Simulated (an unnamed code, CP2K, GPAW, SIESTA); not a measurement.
BaF₂ (Fm-3m, 3 atoms in the cell) computed with different codes at matched settings

Band-structure calculation.

```
CELL_PARAMETERS angstrom
      0.00000     3.15645     3.15645
      3.15645     0.00000     3.15645
      3.15645     3.15645     0.00000
ATOMIC_POSITIONS crystal
  Ba 0.00000 0.00000 0.00000
  F  0.25000 0.25000 0.25000
  F  0.75000 0.75000 0.75000
```

Shared settings, as the unnamed code writes them: kpoints.mp_grid.grid = 5 5 5; scf.occupations.method = fixed. Potentials and cutoffs stand in the table.

```json
[
 {"code": "CP2K", "model": "PBE, GPW, DZVP-MOLOPT-SR-GTH basis, GTH-PBE potentials (GTH_POTENTIALS)", "gap along the path (eV)": "6.67", "smallest direct gap (eV)": "6.72", "cutoff": "grid 550 Ry"},
 {"code": "unnamed code", "model": "PBE, default PAW files", "gap along the path (eV)": "6.59", "smallest direct gap (eV)": "6.66", "cutoff": "default"},
 {"code": "GPAW", "model": "PBE, GPAW PAW datasets PBE (gpaw-data 1.0.1)", "gap along the path (eV)": "6.55", "smallest direct gap (eV)": "6.60", "cutoff": "900 eV"},
 {"code": "SIESTA", "model": "GGA PBE, numerical atomic orbitals DZP, PseudoDojo PBE standard norm-conserving potentials (rewritten from UPF to PSML)", "gap along the path (eV)": "5.72", "smallest direct gap (eV)": "5.73", "cutoff": "grid 300 Ry"}
]
```

The spread over the programs that give each value: gap along the path within 0.95 eV; smallest direct gap within 0.99 eV.

CP2K and SIESTA use small atom-centred bases, whose incompleteness enters pressures, forces and empty levels differently from a plane-wave cutoff.

In the gap along the path, SIESTA stands apart from the plane-wave programs.

The starting cell comes from a database of computed structures (which also holds hypothetical and non-ambient phases and stackings), without a prior relaxation at this level. Its lattice was rescaled by a random factor within 2.5 % of one.

Left out of this page: Quantum ESPRESSO and FLEUR (not drawn, or without a comparable value); ABINIT (failed or unconverged).

Keys are those of the unnamed code.
